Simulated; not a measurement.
A run: non-magnetic YNi2B2C in its 6-atom primitive cell, after a relaxation in a 12-atom cell from antiparallel Ni moments (↑↓↑↓ start, q = (1/2, 1/2, 1/2)) had lost them; plane-wave PAW DFT at the PBEsol level (420 eV), spin-orbit coupling left out.

Input:

Input:
```yaml
crystal:
  lattice:
    - [-1.7504591904, 1.7504591904, 5.1674804949]
    - [1.7504591904, -1.7504591904, 5.1674804949]
    - [1.7504591904, 1.7504591904, -5.1674804949]
  atoms:
    - { symbol: Y, position: [0, 0, 0] }
    - { symbol: Ni, position: [0.25, 0.75, 0.5] }
    - { symbol: Ni, position: [0.75, 0.25, 0.5] }
    - { symbol: B, position: [0.6444464183, 0.6444464183, 0] }
    - { symbol: B, position: [0.3555535817, 0.3555535817, 0] }
    - { symbol: C, position: [0.5, 0.5, 0] }
basis: { ecutwfc: 420, ecutrho_ratio: 4, xc_grid: 2, fft_grid_basis: typed }
kpoints: { mp_grid: { grid: [15, 15, 15] } }
hamiltonian:
  xc: pbesol
  dispersion: none
  pseudopotentials: { kind: paw }
scf: { occupations: { method: fermi_dirac, width: 0.05 }, convergence: { dr2_threshold: 0.0000000006 } }
output: { forces: true, stress: true }
checkpoint: { write: state.ck, write_every: 1000 }
```

Output (explanatory and most iteration lines left out):

```
Pseudopotential: Y, paw, valence charge 11
Pseudopotential: Ni, paw, valence charge 18
Pseudopotential: B, paw, valence charge 3
Pseudopotential: C, paw, valence charge 4
Crystal: 6 atoms, lattice volume = 63.335 Å³
Basis set: ecut = 420 eV, 1225 PW (Γ), exchange–correlation on 80×80×80 points (8 copies of the dense FFT grid, shifted against one another)
Bands: 35, of which v1, the nominal top of the filled ones, is band 29 counted from 1 (28 counted from 0)
Symmetry: 16 space group operations
Space group: I4/mmm (ITA 139), of the structure as read, at distance tolerance 4.0e-5 Å
k-points: 288 of 3375
Functional: x = pbesol(κ = 0.804, μ = 0.12345679012345678), c = pbesol(β = 0.046)
SCF iter   1: F=—  HF=-15960.433408 eV  |F-HF|=—  |Δ(HF+E_count)|=         —  Δρ=1.79e-2  dr2=1.65e-1  ethr=1.77e-3  ⟨swp⟩=6.0  Hψ=37903  notcnv=0  defer=38
SCF iter   2: F=—  HF=-15960.415350 eV  |F-HF|=—  |Δ(HF+E_count)|=   1.81e-2  Δρ=4.73e-3  dr2=2.25e-2  ethr=2.89e-4  ⟨swp⟩=2.0  Hψ=13744  notcnv=0  defer=220
SCF 1 converged in 10 iterations: F = -15960.410436 eV  dr2 = 5.44e-11
SCF converged after 10 iterations
Free energy (F): -15960.410436 eV
Internal energy: -15960.385313 eV  (E = F + TS)
E sigma→0 (E₀):  -15960.397875 eV
Entropy (-TS):   -0.025123 eV (-4.187 meV/atom)
Fermi energy:    14.733994 eV
--- Forces (eV/Å), atoms counted from 1 ---
  atom   1  Y      0.00000000     0.00000000     0.00000000
  atom   2  Ni     0.00000000     0.00000000     0.00000000
  atom   3  Ni     0.00000000     0.00000000     0.00000000
  atom   4  B      0.00000000     0.00000000    -0.01187820
  atom   5  B      0.00000000     0.00000000     0.01187820
  atom   6  C     -0.00000000     0.00000000    -0.00000000
--- Stress (GPa, compression-positive) ---
        0.024561       0.000000       0.000000
        0.000000       0.024561       0.000000
       -0.000000       0.000000      -0.154986
  P = ⅓ Tr σ = -0.0353 GPa (-0.353 kbar)
```

Whether these cells are dynamically stable was not tested. Seeded moments were not kept for ↑↓↑↓ start, q = (1/2, 1/2, 1/2), 12 atoms. All final runs are without spin polarisation. The cell was made from YNi2B2C (space group I4/mmm, No. 139; non-magnetic; a cell from a computed database, its experimental status unchecked) by this change: ↑↓↑↓ start, q = (1/2, 1/2, 1/2), 12 atoms.
